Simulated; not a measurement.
Worked example: self-consistent single point of RbBi3 (P6_3/mmc, 8 atoms in the cell) in the unnamed code

Method: PBEsol, PAW files made with PBE (plane waves; the unnamed code).

The input file:

Unnamed-code input:
```yaml
# RbBi3
crystal:
  lattice:
    - [5.818710, 0.000000, 0.000000]
    - [-2.909355, 5.039151, 0.000000]
    - [0.000000, 0.000000, 10.325870]
  atoms:
    - { symbol: Rb, position: [0.666667, 0.333333, 0.750000] }
    - { symbol: Rb, position: [0.333333, 0.666667, 0.250000] }
    - { symbol: Bi, position: [0.666667, 0.333333, 0.096870] }
    - { symbol: Bi, position: [0.333333, 0.666667, 0.903130] }
    - { symbol: Bi, position: [0.333333, 0.666667, 0.596870] }
    - { symbol: Bi, position: [0.666667, 0.333333, 0.403130] }
    - { symbol: Bi, position: [0.000000, 0.000000, 0.750000] }
    - { symbol: Bi, position: [0.000000, 0.000000, 0.250000] }
basis:
  ecutwfc: 420.0
kpoints:
  mp_grid: { grid: [6, 6, 3] }
hamiltonian:
  xc: pbesol
  pseudopotentials: { paw: { folder: ./paw }, kind: paw }
scf:
  occupations: { method: fermi_dirac, width: 0.1 }
output:
  forces: true
  eigenvalues: true
  stress: true
```

Log, with long lists cut:

```
WARN the atoms were moved onto the symmetric positions of the space group found under crystal.symmetry.tolerance 1.0e-5 (fractional …
WARN dft: RAYON_NUM_THREADS=1 ignored (pool sized by the plan → 1); use --threads N
Pseudopotentials: kind: paw
Pseudopotential: Rb, paw, valence charge 9
Pseudopotential: Bi, paw, valence charge 15
Crystal: 8 atoms, lattice volume = 302.769 Å³
Basis set: ecut = 420 eV, 5879 PW (Γ), exchange–correlation on 80×80×144 points (8 copies of the dense FFT grid, shifted against one another)
Bands: 65, of which v1, the nominal top of the filled ones, is band 54 counted from 1 (53 counted from 0)
Symmetry: 24 space group operations
Space group: P63/mmc (ITA 194), of the structure as read, at distance tolerance 6.7e-5 Å
k-points: 14 of 108
PAW frozen core: Rb, regenerated for the run's functional, and the local potential with it
PAW frozen core: Bi, regenerated for the run's functional, and the local potential with it
Initial density: superposition of atomic densities (chi_scale 0.1, normalization cell, long waves kept (reshape's long-wave potential 0.00 eV rms))
Initial wavefunctions: pseudopotential atomic-orbital guess
Eigensolver: davidson
Functional: x = pbesol(κ = 0.804, μ = 0.12345679012345678), c = pbesol(β = 0.046)
SCF iter   1: F=—  HF=-79900.728127 eV  |F-HF|=—  |Δ(HF+E_count)|=         —  Δρ=2.16e-2  dr2=3.70e0  ethr=3.10e-3  ⟨swp⟩=9.6  Hψ=3958  notcnv=0
all-band conjugate gradients solve this SCF's bands
preconditioner: auto → Kerker (q_TF=auto, 2.298 Å⁻¹)
SCF iter   2: F=—  HF=-79899.807548 eV  |F-HF|=—  |Δ(HF+E_count)|=   9.21e-1  Δρ=1.31e-2  dr2=1.63e0  ethr=3.10e-3  ⟨swp⟩=2.9  Hψ=1219  notcnv=0
SCF iter   3: F=—  HF=-79899.133304 eV  |F-HF|=—  |Δ(HF+E_count)|=   6.74e-1  Δρ=3.97e-3  dr2=1.13e-1  ethr=1.50e-3  ⟨swp⟩=3.4  Hψ=1938  notcnv=0
SCF iter   4: F=—  HF=-79899.094878 eV  |F-HF|=—  |Δ(HF+E_count)|=   3.84e-2  Δρ=1.06e-3  dr2=1.10e-2  ethr=1.04e-4  ⟨swp⟩=2.9  Hψ=1234  notcnv=0
SCF iter   5: F=—  HF=-79899.092577 eV  |F-HF|=—  |Δ(HF+E_count)|=   2.30e-3  Δρ=4.19e-4  dr2=1.52e-3  ethr=1.02e-5  ⟨swp⟩=2.0  Hψ=1214  notcnv=0
SCF iter   6: F=—  HF=-79899.092405 eV  |F-HF|=—  |Δ(HF+E_count)|=   1.72e-4  Δρ=1.36e-4  dr2=1.73e-4  ethr=1.41e-6  ⟨swp⟩=2.0  Hψ=1209  notcnv=0
SCF iter   7: F=—  HF=-79899.092404 eV  |F-HF|=—  |Δ(HF+E_count)|=   2.64e-7  Δρ=6.59e-5  dr2=3.04e-5  ethr=1.61e-7  ⟨swp⟩=3.0  Hψ=1820  notcnv=0
SCF iter   8: F=—  HF=-79899.092563 eV  |F-HF|=—  |Δ(HF+E_count)|=   1.59e-4  Δρ=2.37e-5  dr2=3.96e-6  ethr=2.82e-8  ⟨swp⟩=2.1  Hψ=1457  notcnv=0
SCF iter   9: F=—  HF=-79899.092564 eV  |F-HF|=—  |Δ(HF+E_count)|=   1.02e-6  Δρ=6.69e-6  dr2=2.34e-7  ethr=3.67e-9  ⟨swp⟩=2.0  Hψ=1100  notcnv=0
SCF iter  10: F=-79899.092564 eV  HF=-79899.092564 eV  |F-HF|=6.91e-9  |Δ(HF+E_count)|=   7.74e-8  Δρ=1.91e-6  dr2=1.20e-8  ethr=9.26e-11  ⟨swp⟩=7.4  Hψ=3495  notcnv=0
SCF 1 converged in 10 iterations: F = -79899.092564 eV  dr2 = 1.20e-8
SCF converged after 10 iterations
Free energy (F): -79899.092564 eV
Harris-Foulkes:  -79899.092564 eV  (|F-HF|=6.91e-9)
Internal energy: -79898.855625 eV  (E = F + TS)
E sigma→0 (E₀):  -79898.974095 eV
Entropy (-TS):   -0.236939 eV (-29.617 meV/atom)
Fermi energy:    7.925465 eV
--- Per-component energies (eV) ---
  E_band       = -913.318937
  E_kinetic    = 1881.409489
  E_local      = -9716.116589  (includes V_loc(G=0)·N_el)
  E_nonlocal   = 2840.355242
  E_hartree    = 3486.943551
  E_xc         = -1143.693380
  E_vxc        = -1037.247673  (∫ρ·V_xc dr)
  E_paw        = -68202.993070  (= ΣΔE_a)
  E_vpaw       = -1855.610009  (= ΣTr[D̂ρ^β])
  E_aug_tail   = 0.001182  (compensation charges beyond the density's cutoff)
  E_ewald      = -9045.548159
  E_core_change = 0.786108  (= ΣΔE_core)
  E_smearing   = -0.236939  (= −TS)
  E_closure    = -0.000000  (closes the sum)
  Σ components = -79899.092564   (vs F -79899.092564, Δ=0.00e0)
--- Forces (eV/Å), atoms counted from 1 ---
  atom   1  Rb    -0.00000000    -0.00000000     0.00000000
  atom   2  Rb    -0.00000000     0.00000000     0.00000000
  atom   3  Bi    -0.00000000     0.00000000     0.16923901
  atom   4  Bi    -0.00000000     0.00000000    -0.16923901
  atom   5  Bi     0.00000000    -0.00000000     0.16923901
  atom   6  Bi    -0.00000000     0.00000000    -0.16923901
  atom   7  Bi     0.00000000     0.00000000     0.00000000
  atom   8  Bi    -0.00000000    -0.00000000     0.00000000
  max |Σ_I F_I| component: 8.62e-17 eV/Å
--- Stress (GPa, compression-positive) ---
       -1.606391       0.000000       0.000000
        0.000000      -1.606391       0.000000
        0.000000       0.000000      -1.890579
  P = ⅓ Tr σ = -1.7011 GPa (-17.011 kbar)
  The stress holds the Pulay correction. Without it, at fixed plane waves, as pw.x and ABINIT print it: P = -1.7092 GPa
--- Band table (eV; the first three rows and the last of 14) ---
  k-point 0: bands = ["-19.1994", "-19.1988", "-14.9239", "-14.9146", "-14.8577", "-14.8577", "-14.8502", "-14.8502", "-14.7979", "-14.7979", "-14.7963", "-14.7963", "-14.7931", "-14.7931", "-14.7825", "-14.7825", "-14.7636", "-14.7636", "-14.7608", [...]
  k-point 1: bands = ["-19.1992", "-19.1989", "-14.9222", "-14.9176", "-14.8560", "-14.8560", "-14.8523", "-14.8523", "-14.7984", "-14.7984", "-14.7982", "-14.7982", "-14.7874", "-14.7874", "-14.7815", "-14.7815", "-14.7702", "-14.7702", "-14.7661", [...]
  k-point 2: bands = ["-19.1990", "-19.1986", "-14.9233", "-14.9152", "-14.8571", "-14.8537", "-14.8476", "-14.8456", "-14.8034", "-14.8018", "-14.7999", "-14.7986", "-14.7923", "-14.7889", "-14.7801", "-14.7791", "-14.7663", "-14.7654", "-14.7602", [...]
  k-point 13: bands = ["-19.1979", "-19.1979", "-14.9197", "-14.9197", "-14.8436", "-14.8436", "-14.8366", "-14.8283", "-14.8197", "-14.8197", "-14.8120", "-14.8120", "-14.7792", "-14.7792", "-14.7696", "-14.7687", "-14.7663", "-14.7663", [...]
```

The run converged in 10 iterations.

The starting cell comes from a database of computed structures (which also holds hypothetical and non-ambient phases and stackings), without a prior relaxation at this level. Spin-orbit coupling is off. The unnamed code's pressure includes its estimate of the finite-basis (Pulay) stress.
